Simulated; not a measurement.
Terminations of the (110) surface of bcc Nb, measured from the surface 'clean 1x1'. Atoms come from or go to: Cu: fcc Cu, Ga: alpha gallium, Hf: hcp Hf, In: tetragonal indium, Mn: fcc-type Mn, layered antiferromagnet, Nb: bcc Nb, Re: hcp Re, Sn: beta tin, Ti: hcp Ti, Zn: hcp Zn. ΔE is the energy of forming the row's surface from that one (negative: more stable at these reservoirs); the vacuum level's shift is aligned on the shared bottom. No zero-point or thermal terms. These are constructed structures in small cells; real faces may alloy, dewet or reconstruct in larger ones, and not all known structures of the face are among them. Slabs of about 12 Å with all that they carry, Fermi-Dirac smearing of 0.1 eV. Bottom of the slabs: a bare face, its two planes held. Relaxed from the named starts with such symmetry as they have, on meshes of like density; energies extrapolated to zero smearing; no spin-orbit coupling, no U. Spin-polarised runs, if any, are marked in brackets, and their order is one that fits the cell; the others ran without spin. A dash marks a value that is undefined for that row (no clear gap, or no work function of a gapped slab) or was not read reliably on its mesh.

Computed with PBE (plane waves to 420 eV, PAW).

```json
[
 {"surface": "a layer of Mn in place of the third plane [spin, 0.5 μB a cell]", "atoms added per 1x1": "+1 Mn, -1 Nb", "ΔE per 1x1 (eV)": "0.17", "shift of the vacuum level (eV)": "0.08", "work function (eV)": "4.54"},
 {"surface": "a layer of Ti in place of the second plane", "atoms added per 1x1": "-1 Nb, +1 Ti", "ΔE per 1x1 (eV)": "0.06", "shift of the vacuum level (eV)": "0.18", "work function (eV)": "4.67"},
 {"surface": "a layer of Sn in place of the third plane", "atoms added per 1x1": "-1 Nb, +1 Sn", "ΔE per 1x1 (eV)": "0.25", "shift of the vacuum level (eV)": "0.07", "work function (eV)": "4.54"},
 {"surface": "a cell of two sites (a+b, b-a) surface alloy, Zn on one Nb site of the top plane", "atoms added per 1x1": "-0.5 Nb, +0.5 Zn", "ΔE per 1x1 (eV)": "-0.16", "shift of the vacuum level (eV)": "-0.37", "work function (eV)": "4.12"},
 {"surface": "a pseudomorphic layer of Mn in the host's stacking [spin, 3.3 μB a cell]", "atoms added per 1x1": "+1 Mn", "ΔE per 1x1 (eV)": "0.25", "shift of the vacuum level (eV)": "-0.91", "work function (eV)": "3.58"},
 {"surface": "a layer of Ti in place of the third plane", "atoms added per 1x1": "-1 Nb, +1 Ti", "ΔE per 1x1 (eV)": "0.06", "shift of the vacuum level (eV)": "0.00", "work function (eV)": "4.49"},
 {"surface": "a cell of two sites (a+b, b-a) layer of Ga, one a cell, on the site that continues the host's stacking", "atoms added per 1x1": "+0.5 Ga", "ΔE per 1x1 (eV)": "-0.25", "shift of the vacuum level (eV)": "-0.40", "work function (eV)": "4.08"},
 {"surface": "a cell of two sites (a+b, b-a) surface alloy, Sn on one Nb site of the top plane", "atoms added per 1x1": "-0.5 Nb, +0.5 Sn", "ΔE per 1x1 (eV)": "-0.70", "shift of the vacuum level (eV)": "-0.36", "work function (eV)": "4.12"},
 {"surface": "a layer of In in place of the second plane", "atoms added per 1x1": "+1 In, -1 Nb", "ΔE per 1x1 (eV)": "___", "shift of the vacuum level (eV)": "0.52", "work function (eV)": "5.00"},
 {"surface": "a pseudomorphic layer of Cu in the host's stacking", "atoms added per 1x1": "+1 Cu", "ΔE per 1x1 (eV)": "___", "shift of the vacuum level (eV)": "-0.61", "work function (eV)": "3.88"},
 {"surface": "a layer of Re in place of the second plane", "atoms added per 1x1": "-1 Nb, +1 Re", "ΔE per 1x1 (eV)": "___", "shift of the vacuum level (eV)": "-0.09", "work function (eV)": "4.42"},
 {"surface": "a layer of Hf in place of the second plane", "atoms added per 1x1": "+1 Hf, -1 Nb", "ΔE per 1x1 (eV)": "0.35", "shift of the vacuum level (eV)": "0.15", "work function (eV)": "4.64"}
]
```

Problem. Some entries are withheld; supply them.

Solution. 
- a layer of In in place of the second plane, ΔE per 1x1 (eV): 0.64
- a pseudomorphic layer of Cu in the host's stacking, ΔE per 1x1 (eV): -0.13
- a layer of Re in place of the second plane, ΔE per 1x1 (eV): -0.18
